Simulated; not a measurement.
Surface energy of the (111) surface of fcc Ni, ferromagnetic in its 1x1 cell, outermost plane spacing 2.03 Å in the ideal cut, worked from total energies, which count from the potentials' own zero.

All values below come from PBE (plane waves to 420 eV, PAW).

Set-up: 7 atoms, 12.2 Å thick at the start; mesh 17x17x1; 0.1 eV smearing; dipole correction on; all atoms relaxed; start symmetry kept, larger cells not searched; spin-polarised, no spin-orbit, no U.

```tsv
quantity	value
slab, Ni7	-40876.7496 eV
bulk cell, Ni, on the slab's in-plane mesh	-5839.7218 eV
area of one face	5.363 Å²
```

Q: What surface energy follows, as the mean over the slab's two faces?

A: the slab holds N = 7 bulk cells, so E(slab) − N·E(bulk) = 1.303 eV. Divided by 2A = 10.73 Å² this is 121.5 meV/Å², and with 1 eV/Å² = 16.02 J/m², γ = 1.95 J/m².
